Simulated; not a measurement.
Start of a relaxation of wurtzite ZnO, (10-10) cell, strained to ZnO -1.0% (held in plane at the lattice of ZnO strained by -1 %):

```xyz
8
Lattice="3.2467 0.0000 0.0000 0.0000 5.2409 0.0000 0.0000 0.0000 5.7200" Properties=species:S:1:pos:R:3 pbc="T T T"
Zn     0.0000     0.0000     0.0000
O      0.0000     1.9706     0.0000
Zn     1.6233     2.6204     0.9533
O      1.6233     4.5910     0.9533
Zn     1.6233     0.0000     2.8600
O      1.6233     1.9706     2.8600
Zn     0.0000     2.6204     3.8133
O      0.0000     4.5910     3.8133
```

Calculation: PBE (plane waves to 420 eV, PAW). Scalar-relativistic, without spin–orbit coupling. Its k-point mesh 10×6×6, Fermi–Dirac width 0.01 eV.

Held fixed: cell quantities a, b, angles; free forces relaxed under 0.01 eV/Å.

Question: What does it relax into, and how much energy is released?

Answer: The energy falls by 0.013 eV, and the end has space group Cmc2_1, which the start had and the run cannot lower.

```xyz
8
Lattice="3.2467 0.0000 0.0000 0.0000 5.2409 0.0000 0.0000 0.0000 5.7408" Properties=species:S:1:pos:R:3 pbc="T T T"
Zn     0.0000    -0.0149    -0.0064
O      0.0000     1.9855    -0.0128
Zn     1.6233     2.6055     0.9632
O      1.6233     4.6059     0.9696
Zn     1.6233    -0.0149     2.8640
O      1.6233     1.9855     2.8576
Zn     0.0000     2.6055     3.8336
O      0.0000     4.6059     3.8400
```
